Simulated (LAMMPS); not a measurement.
Quenches with several potentials: a melt of Mo (bcc), cooled from 4340 K to 300 K at 1e+14 K/s, at zero pressure. The cells hold 432 atoms with the MEAM potentials and 128 with the SNAP ones.

Interatomic potentials used:
- MEAM MoCoNiVFeAlCr_2nn.meam: classical MD, pair style meam, file MoCoNiVFeAlCr_2nn.meam (LAMMPS); Wang, J., Kwon, H., Kim, H.S. et al. A neural network model for high entropy alloy design. npj Comput Mater 9, 60 (2023).
- MEAM library.meam-Mo: classical MD, pair style meam, file library.meam (library.meam-Mo) (LAMMPS); Baskes, Phys Rev B, 46, 2727-2742 (1992)
- SNAP Mo_Chen_PRM2017.snap: MD with a machine-learned potential, pair style snap, file Mo_Chen_PRM2017.snap (LAMMPS)
- SNAP Mo_Zuo_JPCA2020.quadratic.snap: MD with a machine-learned potential, pair style snap, file Mo_Zuo_JPCA2020.quadratic.snap (LAMMPS); Y. Zuo, C. Chen, X, Li, Z. Deng, Y. Chen, J. Behler, G. Csányi, A. V. Shapeev, A. P. Thompson, M. A. Wood, S. P. Ong, "Performance and Cost Assessment of Machine Learning Interatomic Potentials" J. Phys. Chem. A 124, 4, 731-745 (2020)
- SNAP Mo_Zuo_JPCA2020.snap: MD with a machine-learned potential, pair style snap, file Mo_Zuo_JPCA2020.snap (LAMMPS); Y. Zuo, C. Chen, X, Li, Z. Deng, Y. Chen, J. Behler, G. Csányi, A. V. Shapeev, A. P. Thompson, M. A. Wood, S. P. Ong, "Performance and Cost Assessment of Machine Learning Interatomic Potentials" J. Phys. Chem. A 124, 4, 731-745 (2020)

```tsv
potential	state	density	coordination number	most common Mo-Mo-Mo angle	energy above the crystal	rough cost (ms per atom and simulated ps)
MEAM MoCoNiVFeAlCr_2nn.meam	glass	9.93 g/cm³ (one sample)	13.1 (counted to 3.58 Å)	at the 3° bin centred on 58.5°, after smoothing over three bins (mean of all 96°)	0.197 eV/atom	3 to 10
MEAM library.meam-Mo	glass	8.69 g/cm³ (one sample)	7.47 (counted to 3.18 Å)	at the 3° bin centred on 58.5°, after smoothing over three bins (mean of all 99°)	-0.037 eV/atom	3 to 10
SNAP Mo_Chen_PRM2017.snap	crystallised	9.65 g/cm³ (one sample)	8.0 (counted to 2.98 Å)	-	0.149 eV/atom	30 to 100
SNAP Mo_Zuo_JPCA2020.quadratic.snap	glass	6.17 g/cm³ (one sample)	4.03 (counted to 3.10 Å)	at the 3° bin centred on 106.5°, after smoothing over three bins (mean of all 109°)	-1.023 eV/atom	100 to 300
SNAP Mo_Zuo_JPCA2020.snap	crystallised	9.72 g/cm³ (one sample)	7.67 (counted to 2.94 Å)	-	0.166 eV/atom	100 to 300
```

Costs are rough: whole-run CPU time with set-up and analysis, from shared machines, in bands a factor of about three wide.

Caution: the potential MEAM library.meam-Mo is a first-neighbour MEAM set with a 4 Å cutoff, used here without a parameter file and away from the static properties it was fitted to. It puts the glass below the bcc crystal, which is false for real Mo.

Caution: the potential SNAP Mo_Zuo_JPCA2020.quadratic.snap fails here. Its open, fourfold-coordinated glass, far below the bcc crystal in energy, is a false minimum of the potential and no state of real Mo.

Caution (rows SNAP Mo_Chen_PRM2017.snap; SNAP Mo_Zuo_JPCA2020.snap): the cell keeps the atom count and shape of the starting crystal, which eases freezing. Both cells froze into imperfect crystals with many defects, so their densities and energies above the crystal are those of neither a perfect crystal nor a glass.
